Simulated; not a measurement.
Pd-slab (2×2) on WSe2 (√3×√3), started at antiparallel, shifted by (2/3,1/3) (WSe2 trigonal-prismatic (1H); layers strained to one cell); the local minimum reached from a spacing of 2.9 Å, and another start can end elsewhere

All values below come from PBE+D3(BJ) (plane waves to 420 eV, PAW). No spin–orbit coupling; with elements this heavy it can move edges by tenths of an eV. Its k-point mesh 9×9×1, Fermi–Dirac width 0.05 eV. A dipole correction is on.

```
Property                                                                                                                                                                  Result
----------------------------------------------------------------------------------  --------------------------------------------------------------------------------------------
gap between facing atomic planes                                                                                                                                          2.35 Å
step of the vacuum level across the stack (top less bottom)                                                                                                             +0.73 eV
in-plane strain of Pd-slab against the same thin slab relaxed alone                                                                                                       +5.2 %
interaction energy of the frozen layers                                                                                                                            -100.5 meV/Å²
interaction energy without the D3 term at this geometry                                                                                                             -28.4 meV/Å²
work functions of the lower and upper faces                                                                                                                     4.45 and 5.18 eV
estimate of the barrier from a rigid shift of the sheet's edges                     withheld, since binding this strong or this close can mix the sheet's bands with the metal's
work function of the free Pd-slab face                                                                                                                                   5.20 eV
electron barrier by the Schottky–Mott rule, from the layers frozen as in the stack                                                                                       1.78 eV
```

```
CELL_PARAMETERS angstrom
      5.69061     0.00000     0.00000
     -2.84531     4.92822     0.00000
      0.00000     0.00000    30.99800
ATOMIC_POSITIONS crystal
  Se 0.33336 0.99983 0.30275
  Se 0.66647 0.66664 0.30275
  Se 0.00017 0.33353 0.30275
  W  0.33324 0.33272 0.35704
  W  0.66728 0.00052 0.35704
  W  0.99948 0.66676 0.35704
  Se 0.33345 0.99932 0.41176
  Se 0.66586 0.66655 0.41176
  Se 0.00068 0.33414 0.41176
  Pd 0.33297 0.15978 0.48778
  Pd 0.33333 0.66667 0.48766
  Pd 0.84022 0.17320 0.48778
  Pd 0.82680 0.66703 0.48778
  Pd 0.16113 0.82789 0.55890
  Pd 0.17211 0.33324 0.55890
  Pd 0.66676 0.83887 0.55890
  Pd 0.66667 0.33333 0.55937
  Pd 0.00000 0.00000 0.62871
  Pd 0.00000 0.50000 0.62879
  Pd 0.50000 0.00000 0.62879
  Pd 0.50000 0.50000 0.62879
  Pd 0.33333 0.16667 0.69990
  Pd 0.33333 0.66667 0.69981
  Pd 0.83333 0.16667 0.69990
  Pd 0.83333 0.66667 0.69990
```
